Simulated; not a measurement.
Defect: interstitial Mg in corundum, charge state +2. The step: a concerted move, in which Mg travels most; the atom moves 1.95 Å along (0.00, 0.00, -0.15) of the unit cell; at the start the Mg atom holds a host Al site and a host atom stands off its site; at the end the Mg atom holds a host Al site and a host atom stands off its site; the moving atom starts with neighbours Al at 2.30, Al at 2.46; 3 O at 1.92, 3 O at 2.07 Å and ends with Al at 2.30, Al at 2.46; 3 O at 1.92, 3 O at 2.07 Å. DFT values are from the program (plane-wave PAW, 420 eV unless said) in a cell of 120 host sites, spin-restricted, static, with no finite-size correction. The charge state is imposed; whether it is stable for some Fermi level was not computed. Sites that were not tried may lie lower. The start lies 0.26 eV above the lowest site run (PBE). For the PBE band: the program found a first-order saddle point.

| Level | Forward barrier (eV) | Cost of the band or of the saddle's single point |
|---|---|---|
| CHGNet universal potential (has no charge state), its own band | 1.49 | - |
| PBE, the Γ point alone, band relaxed | 2.00 | very roughly 21 core-minutes |
| PBE, a 2×2×2 k-point mesh shifted by half a step along c, same geometries | 2.00 | roughly 2.5 core-minutes |
| r2SCAN at 500 eV, the Γ point alone, same geometries | 2.03 | roughly 50 core-seconds |

The program is a code for electronic structure.
